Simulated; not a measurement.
The decay constant κ of evanescent states in the gap governs leakage through a thin film.

Here is the system:

```
GeSe
1.0
    3.87601     0.00000     0.00000
    0.00000     4.43136     0.00000
    0.00000     0.00000    10.95745
Ge Se
4 4
Direct
  0.75000   0.88586   0.12315
  0.25000   0.11414   0.87685
  0.25000   0.38586   0.37685
  0.75000   0.61414   0.62315
  0.75000   0.50186   0.85459
  0.25000   0.49814   0.14541
  0.25000   0.00186   0.64541
  0.75000   0.99814   0.35459
```

The cell was relaxed by PBE-D3(BJ); by PBEsol it stands under a pressure of -2.2 GPa.

Transport runs along the normal of the first two printed cell vectors.

The gap is the functional's own, uncorrected, and κ follows it; spin-orbit coupling is left out. Mid-gap means the computed energy nearest the middle.

### Question
State the band gap and the smallest decay constant κ at mid-gap according to PBEsol.

### Answer
Gap 0.71 eV on a 8×8×4 mesh; κ = 0.075 1/Å, at (0.000, 0.125) of the in-plane reciprocal vectors. At the zone centre the slowest state decays practically as slowly, with κ = 0.0755 against 0.0754 1/Å.
